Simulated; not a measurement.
zinc blende GaAs, (001) cell, strained to Ge -2.0% (held in plane at the lattice of Ge strained by -2 %): strain -1.64 and -1.64 % in plane, +1.30 % along the normal after relaxing.

```yaml
crystal:
  lattice:
    - [3.99610, 0.00000, 0.00000]
    - [0.00000, 3.99610, 0.00000]
    - [0.00000, 0.00000, 5.82050]
  atoms:
    - { symbol: Ga, position: [0.00000, 0.00000, 0.00000] }
    - { symbol: As, position: [0.50000, 0.00000, 0.25000] }
    - { symbol: Ga, position: [0.50000, 0.50000, 0.50000] }
    - { symbol: As, position: [0.00000, 0.50000, 0.75000] }
```

Methods: PBE (plane waves to 420 eV, PAW); r2SCAN (plane waves to 500 eV, PAW); PBE with spin-orbit coupling (plane waves to 420 eV, PAW); HSE06 (plane waves to 420 eV, PAW); HSE06 with spin-orbit coupling (plane waves to 420 eV, PAW). Geometries and values that name no level are of the first. Values not marked SOC have no spin–orbit coupling; PBE gaps are too small against experiment. Its k-point mesh 8×8×6, Fermi–Dirac width 0.01 eV. HSE06 ran on meshes of its own (5×5×4, 4×4×3); its edges and gaps are taken over the mesh and over extra points off it, mostly where PBE has its edges.

All levels ran on one geometry.

```
level       mesh    gap (eV)  valence edge over the mean potential (eV)  conduction edge (eV)
---------  -----  ----------  -----------------------------------------  --------------------
PBE        8×8×6        0.24                                       1.78                  2.03
r2SCAN     8×8×6        0.72                                       1.54                  2.26
HSE06      5×5×4  (withheld)                                 (withheld)            (withheld)
PBE+SOC    8×8×6        0.14                                       1.89                  2.03
HSE06+SOC  4×4×3  (withheld)                                 (withheld)            (withheld)
```

Problem. Some entries are withheld; supply them.

Solution. 
- HSE06, gap (eV): 1.11
- HSE06, valence edge over the mean potential (eV): 1.38
- HSE06, conduction edge (eV): 2.49
- HSE06+SOC, gap (eV): 1.01
- HSE06+SOC, valence edge over the mean potential (eV): 1.50
- HSE06+SOC, conduction edge (eV): 2.51
